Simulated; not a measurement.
A periodic model of molten Hf₆Nb₆Ta₆Ti₆Zr₆N₁₅: The frame is taken from the liquid, at a set temperature of 2800 K (mean kinetic temperature of the stretch 2713 K), run with the CHGNet potential and a short-range wall. N atoms were pushed apart under 1.9 Å during the dynamics, to hinder bonds among them. The volume is set by the preparation, not predicted. It is a model cell: composition and starting density were chosen by hand, and all elements were melted together. Formal charges leave 87 electrons over. Levels lie close to the Fermi energy in this frame, and no moments were tried. The stretch lasted under a few ps.

```yaml
crystal:
  lattice:
    - [8.68941, 0.00000, 0.00000]
    - [0.00000, 8.68941, 0.00000]
    - [0.00000, 0.00000, 8.68941]
  atoms:
    - { symbol: Hf, position: [0.94282, 0.04066, 0.64008] }
    - { symbol: Hf, position: [0.17989, 0.89449, 0.23485] }
    - { symbol: Hf, position: [0.55617, 0.85358, 0.09422] }
    - { symbol: Hf, position: [0.89144, 0.63588, 0.80019] }
    - { symbol: Hf, position: [0.55727, 0.44090, 0.94259] }
    - { symbol: Hf, position: [0.99125, 0.32646, 0.44815] }
    - { symbol: Nb, position: [0.28234, 0.14322, 0.43044] }
    - { symbol: Nb, position: [0.83725, 0.89087, 0.32689] }
    - { symbol: Nb, position: [0.99103, 0.55148, 0.20072] }
    - { symbol: Nb, position: [0.61098, 0.82994, 0.74740] }
    - { symbol: Nb, position: [0.35679, 0.63036, 0.28418] }
    - { symbol: Nb, position: [0.22304, 0.35800, 0.71458] }
    - { symbol: Ta, position: [0.40817, 0.60750, 0.66910] }
    - { symbol: Ta, position: [0.50047, 0.39123, 0.44308] }
    - { symbol: Ta, position: [0.41272, 0.11614, 0.79833] }
    - { symbol: Ta, position: [0.96520, 0.29661, 0.87112] }
    - { symbol: Ta, position: [0.71525, 0.13161, 0.87244] }
    - { symbol: Ta, position: [0.71553, 0.40696, 0.65720] }
    - { symbol: Ti, position: [0.90433, 0.84874, 0.98543] }
    - { symbol: Ti, position: [0.48630, 0.83356, 0.44636] }
    - { symbol: Ti, position: [0.70013, 0.51455, 0.22733] }
    - { symbol: Ti, position: [0.49412, 0.17579, 0.12380] }
    - { symbol: Ti, position: [0.20838, 0.90303, 0.69616] }
    - { symbol: Ti, position: [0.14449, 0.06531, 0.94002] }
    - { symbol: Zr, position: [0.12542, 0.65076, 0.48783] }
    - { symbol: Zr, position: [0.23253, 0.69175, 0.92997] }
    - { symbol: Zr, position: [0.73264, 0.65746, 0.46966] }
    - { symbol: Zr, position: [0.23240, 0.33812, 0.18666] }
    - { symbol: Zr, position: [0.63268, 0.13776, 0.50639] }
    - { symbol: Zr, position: [0.89888, 0.16292, 0.18330] }
    - { symbol: N, position: [0.76361, 0.68905, 0.07064] }
    - { symbol: N, position: [0.23127, 0.36353, 0.45536] }
    - { symbol: N, position: [0.00278, 0.76396, 0.31359] }
    - { symbol: N, position: [0.74772, 0.32751, 0.00478] }
    - { symbol: N, position: [0.52460, 0.00439, 0.32065] }
    - { symbol: N, position: [0.09900, 0.51102, 0.80766] }
    - { symbol: N, position: [0.38786, 0.91775, 0.92178] }
    - { symbol: N, position: [0.03653, 0.05699, 0.34566] }
    - { symbol: N, position: [0.47306, 0.43200, 0.19046] }
    - { symbol: N, position: [0.62821, 0.59432, 0.72048] }
    - { symbol: N, position: [0.21262, 0.12570, 0.66050] }
    - { symbol: N, position: [0.73406, 0.36545, 0.42900] }
    - { symbol: N, position: [0.03083, 0.82698, 0.79888] }
    - { symbol: N, position: [0.34758, 0.27798, 0.98377] }
    - { symbol: N, position: [0.51483, 0.30370, 0.68086] }
```

Level of theory: PBE, scalar-relativistic without spin-orbit coupling (plane waves to 420 eV, PAW). Sampling: one k-point at (1/4, 1/4, 1/4); Fermi-Dirac width 0.1 eV; no spin polarisation, though the count of electrons is odd. One k-point is coarse where levels lie close to the Fermi energy, as here: forces can move by some tenths of an eV/Å on a denser mesh.

Task: What static pressure (without the ions' kinetic part) does the frame have on this sampling and cutoff?

Result: 12.04 GPa

Task: List the forces that the calculation returns.

Result: 
| atom | Fx | Fy | Fz |
|---|---|---|---|
| Hf1 | -0.24 | -1.17 | -0.34 |
| Hf2 | 0.30 | 0.86 | -1.38 |
| Hf3 | 0.20 | -0.70 | 0.46 |
| Hf4 | -0.91 | -1.87 | -0.60 |
| Hf5 | -3.52 | 1.36 | 0.07 |
| Hf6 | -2.37 | 0.46 | 0.28 |
| Nb7 | 0.54 | -3.38 | 1.34 |
| Nb8 | -3.03 | 2.91 | -0.11 |
| Nb9 | 0.06 | 1.28 | -1.66 |
| Nb10 | -1.19 | 2.13 | 0.37 |
| Nb11 | 1.18 | -1.54 | -1.40 |
| Nb12 | 3.05 | 0.03 | -1.12 |
| Ta13 | 0.42 | 0.62 | -1.58 |
| Ta14 | -4.64 | 1.80 | -2.80 |
| Ta15 | 2.07 | -0.61 | 0.17 |
| Ta16 | -0.98 | 2.63 | -0.02 |
| Ta17 | 0.17 | -1.83 | -0.20 |
| Ta18 | 4.66 | -2.88 | 0.84 |
| Ti19 | -1.28 | 2.23 | 2.24 |
| Ti20 | -2.11 | 0.86 | 0.54 |
| Ti21 | -0.56 | -1.62 | -2.83 |
| Ti22 | 0.56 | 0.40 | 2.74 |
| Ti23 | 3.23 | -1.83 | -1.43 |
| Ti24 | 0.27 | 0.28 | 0.67 |
| Zr25 | -0.61 | -0.36 | 1.29 |
| Zr26 | -0.28 | -0.20 | 0.74 |
| Zr27 | 1.69 | -0.86 | 2.82 |
| Zr28 | -0.26 | 1.21 | -1.17 |
| Zr29 | 0.73 | -3.88 | -0.56 |
| Zr30 | -1.09 | 0.66 | -2.51 |
| N31 | -0.07 | -0.08 | -0.04 |
| N32 | 0.34 | 1.98 | 0.26 |
| N33 | 1.83 | -3.15 | 0.19 |
| N34 | 0.78 | -0.25 | 2.25 |
| N35 | 0.00 | 0.94 | -2.24 |
| N36 | -1.63 | 0.71 | 1.26 |
| N37 | -1.38 | -0.56 | -0.42 |
| N38 | 0.70 | 2.12 | 2.54 |
| N39 | 1.70 | -0.70 | 0.67 |
| N40 | 2.15 | 2.17 | 3.32 |
| N41 | -0.74 | -1.12 | 0.55 |
| N42 | 1.06 | 0.63 | -1.30 |
| N43 | 1.84 | 2.08 | 0.03 |
| N44 | -0.85 | -1.43 | -2.96 |
| N45 | -1.79 | -0.36 | 1.03 |
(forces in eV/Å)
